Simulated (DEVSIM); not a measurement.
Structure: TaN/Ta2O5/p-Si capacitor, at 300 K.

| layer (left to right) | material | thickness (nm) | Na (cm⁻³) |
|---|---|---|---|
| 1 | Ta2O5 | 12.0 | - |
| 2 | Si | 7600 | 5.7e15 |

Metal gate on the left, work function 4.4 eV. Fixed charge at the semiconductor interface -1.6e11 cm⁻² (in units of +e); no interface traps.

The device is made up for the run: typed textbook-type constants, with dimensions and the other settings drawn at random. Values at 300 K.

| parameter | Ta2O5 | Si |
|---|---|---|
| gap (eV) | 4.4 | 1.124 |
| affinity (eV) | 3.3 | 4.05 |
| permittivity | 24 | 11.7 |
| Nc (cm⁻³) | - | 2.86e19 |
| Nv (cm⁻³) | - | 3.1e19 |

Simulated with DEVSIM: 1D Poisson equation in equilibrium, Boltzmann statistics, complete ionisation; no quantum confinement or tunnelling. Metal contacts follow the ideal Schottky-Mott rule: no Fermi-level pinning, no interface dipoles.

The interface trap density was swept, all else fixed.

| interface trap density (cm^-2 eV^-1) | minimum of the low-frequency capacitance (μF/cm²) | flat-band voltage (V) | threshold voltage (band bending 2φF) (V) |
|---|---|---|---|
| 0 | 0.0302 | -0.54 | 0.16 |
| 1e10 | (withheld) | -0.54 | 0.16 |
| 1e11 | 0.0454 | -0.54 | 0.17 |
| 3e11 | 0.0750 | -0.55 | 0.17 |
| 1e12 | 0.172 | -0.57 | 0.20 |
| 2e12 | 0.292 | -0.60 | 0.23 |

Fill in the missing entries.


- 1e10, minimum of the low-frequency capacitance (μF/cm²): 0.0317
